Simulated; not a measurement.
Take GaSe in the beta-GaS type structure (space group P6_3/mmc, No. 194; layered, stacked along the Cartesian z axis) as the base.

```
GaSe
1.0
    3.70487     0.00000     0.00000
   -1.85243     3.20851     0.00000
    0.00000     0.00000    15.50793
Ga Se
4 4
Direct
  0.33333   0.66667   0.17222
  0.66667   0.33333   0.67222
  0.66667   0.33333   0.82778
  0.33333   0.66667   0.32778
  0.33333   0.66667   0.59616
  0.66667   0.33333   0.09616
  0.66667   0.33333   0.40384
  0.33333   0.66667   0.90384
```

Levels (PAW, earlier PAW set): PBEsol-D3(BJ) (420 eV, no SOC); r2SCAN (500 eV, no SOC); HSE06 (420 eV, no spin-orbit coupling); PBEsol+SOC (420 eV, noncollinear with spin-orbit coupling).

One geometry, relaxed with PBEsol-D3(BJ), under each level:

The valence-band top lists the three highest levels at Γ (Kramers pairs under SOC), from the VBM.

```tsv
level	band gap	lowest conduction level above the VBM at special points	valence-band top at Γ	hole mass
PBEsol-D3(BJ)	0.82 eV	M 0.82 eV; Γ 0.93 eV; K 1.02 eV; L 1.19 eV	0.00, -1.24, -1.24 eV	0.075 mₑ along c, 1.5 mₑ across (at Γ)
r2SCAN	1.25 eV	M 1.25 eV; Γ 1.57 eV; K 1.34 eV; L 1.60 eV	–	–
HSE06	[?]	[?]	–	–
PBEsol+SOC	0.79 eV	M 0.79 eV; Γ 0.91 eV; K 0.99 eV; L 1.16 eV	0.00, -1.12, -1.26 eV	0.074 mₑ along c, 1.1 mₑ across (at Γ)
```

Question: Give the withheld HSE06 results.

Answer: 
- HSE06, band gap: 1.68 eV
- HSE06, lowest conduction level above the VBM at special points: M 1.68 eV; Γ 1.94 eV; K 1.69 eV

Single points use the geometry relaxed with PBEsol-D3(BJ). HSE06 gaps are upper bounds (no full band path). The spin-orbit shifts are approximate. Effective masses come from finite differences of ±0.01 Å⁻¹. Stability against distortions was not tested.
